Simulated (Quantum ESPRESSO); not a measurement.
# Short convergence ladders for Hf (P-3m1, 2 atoms in the cell)

```
Hf
1.0
    1.60298    -2.77643     0.00000
    1.60298     2.77643     0.00000
    0.00000     0.00000     5.07525
Hf
2
Direct
  0.33333   0.66667   0.25985
  0.66667   0.33333   0.75000
```

Base method: PBE, PseudoDojo standard norm-conserving (PBE) pseudopotentials (plane waves; Quantum ESPRESSO).

Base settings: ecutwfc = 60 Ry; occupations = smearing; smearing = fermi-dirac; degauss = 0.0073499 Ry; potentials = {Hf: Hf.upf}; K_POINTS = automatic 8 8 5 0 0 0; conv_thr = 1e-10 Ry.

The count of work is k-points × plane waves × bands × iterations; it is no time. Core times come from one kind of shared machine, to one figure; runs under 30 s give none.

**Shifted k-point meshes**

Only quantities that move along the ladder and can be compared are tabulated.

| K_POINTS | free energy less the last step's (meV/atom) | pressure (GPa) | largest difference of a force vector from the last step's (eV/Å) | count of work / last |
|---|---|---|---|---|
| automatic 2 2 1 1 1 1 | 571.97 | 7.26 | 0.159 | 0.0040 |
| automatic 3 3 2 1 1 1 | -36.20 | -0.41 | 0.000 | 0.011 |
| automatic 4 4 3 1 1 1 | -6.13 | -0.35 | 0.020 | 0.029 |
| automatic 6 6 3 1 1 1 | -7.23 | -0.39 | 0.005 | 0.060 |
| automatic 7 7 4 1 1 1 | 2.43 | -0.06 | 0.001 | 0.10 |
| automatic 15 15 9 1 1 1 | 0.00 | -0.05 | 0.000 | 1.0 |

Coarsest K_POINTS that holds the forces within 0.005 eV/Å of the last step, with all finer ones: automatic 7 7 4 1 1 1, at 0.10 of the last step's count of work; the step before is off by slightly more than 0.005 eV/Å.

Coarsest K_POINTS that holds the free energy within 5 meV/atom of the last step, with all finer ones: automatic 7 7 4 1 1 1, at 0.10 of the last step's count of work; the step before is off by 7.2 meV/atom.

Coarsest K_POINTS that holds the pressure within 0.1 GPa of the last step, with all finer ones: automatic 7 7 4 1 1 1, at 0.10 of the last step's count of work; the step before is off by 0.34 GPa.

Two neighbours can agree and both be off: automatic 4 4 3 1 1 1 and automatic 6 6 3 1 1 1 differ by 0.04 GPa in the pressure, yet both lie about 0.3 GPa from the last step.

**The k-point mesh at a smearing width of 0.3 eV**

In this ladder: degauss = 0.02205 Ry.

Only quantities that move along the ladder and can be compared are tabulated.

| K_POINTS | free energy less the last step's (meV/atom) | pressure (GPa) | largest difference of a force vector from the last step's (eV/Å) | count of work / last | core time / last (rough) |
|---|---|---|---|---|---|
| automatic 4 4 3 0 0 0 | 5.53 | 1.36 | 0.014 | 0.023 | – |
| automatic 6 6 4 0 0 0 | 1.38 | 1.04 | 0.000 | 0.067 | – |
| automatic 9 9 5 0 0 0 | 0.12 | 1.02 | 0.000 | 0.13 | 0.1 |
| automatic 13 13 7 0 0 0 | 0.01 | 1.02 | 0.000 | 0.32 | 0.2 |
| automatic 19 19 11 0 0 0 | 0.00 | 1.02 | 0.000 | 1.0 | 1 |

Coarsest K_POINTS that holds the forces within 0.01 eV/Å of the last step, with all finer ones: automatic 6 6 4 0 0 0, at 0.067 of the last step's count of work; the step before is off by 0.014 eV/Å.

Coarsest K_POINTS that holds the pressure within 0.2 GPa of the last step, with all finer ones: automatic 6 6 4 0 0 0, at 0.067 of the last step's count of work; the step before is off by 0.34 GPa.

Coarsest K_POINTS that holds the free energy within 1 meV/atom of the last step, with all finer ones: automatic 9 9 5 0 0 0, at 0.13 of the last step's count of work and about 0.1 of the last step's time; the step before is off by 1.4 meV/atom.

On the base run: the starting cell has typed, rounded lattice constants, without a prior relaxation at this level. Its lattice was rescaled by up to half a per cent. One atom was moved a little off its site on purpose.
